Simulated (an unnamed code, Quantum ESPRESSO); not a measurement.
# One structure in several programs: SrCd (Pm-3m, 2 atoms in the cell)

Zone-centre phonon calculation.

```xyz
2
Lattice="4.0356 0.0000 0.0000 0.0000 4.0356 0.0000 0.0000 0.0000 4.0356" Properties=species:S:1:pos:R:3 pbc="T T T"
Sr     2.0178     2.0178     2.0178
Cd     0.0000     0.0000     0.0000
```

Shared settings, as the unnamed code writes them: kpoints.mp_grid.grid = 11 11 11; scf.occupations.method = fermi_dirac; scf.occupations.width = 0.1 eV. Potentials and cutoffs stand in the table.

| code | model | highest zone-centre frequency (cm⁻¹) | cutoff |
|---|---|---|---|
| Quantum ESPRESSO | LDA (PZ), GBRV 1.5 ultrasoft (LDA) pseudopotentials | 91 | 40 Ry |
| unnamed code | LDA (PW92), PAW files made with PBE | 92 | 420 eV |

The spread over the programs that give each value: highest zone-centre frequency within 1.0 cm⁻¹.

The same LDA comes in different parametrisations, which differ slightly.

The starting cell comes from a database of computed structures (which also holds hypothetical and non-ambient phases and stackings), without a prior relaxation at this level.

Keys are those of the unnamed code.
